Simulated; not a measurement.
**Pressure series in Mo2N**

Base system: Mo₂N in the anti-anatase structure (space group I4_1/amd, No. 141; a = 4.2535 Å, c = 8.0281 Å).

Cell and atoms are relaxed at each pressure.

The values are results of PBE (PAW, spin-orbit coupling left out), earlier PAW set, not measurements.

Candidates:
(a) pressure 15 GPa
(b) pressure 7 GPa
(c) pressure 50 GPa
(d) pressure 30 GPa
(e) pressure 3 GPa

Before the change:

| Quantity | Result |
|---|---|
| c/a ratio | 1.887 |

Problem. Order them by c/a ratio, lowest first.

Solution. (c) pressure 50 GPa (1.847), (d) pressure 30 GPa (1.859), (a) pressure 15 GPa (1.871), (b) pressure 7 GPa (1.879), (e) pressure 3 GPa (1.884)

Load acts through the strain it causes; cell and atoms are relaxed under it. Stability against distortions was not tested. No other phases were tried under pressure. The final runs are not spin-polarised.
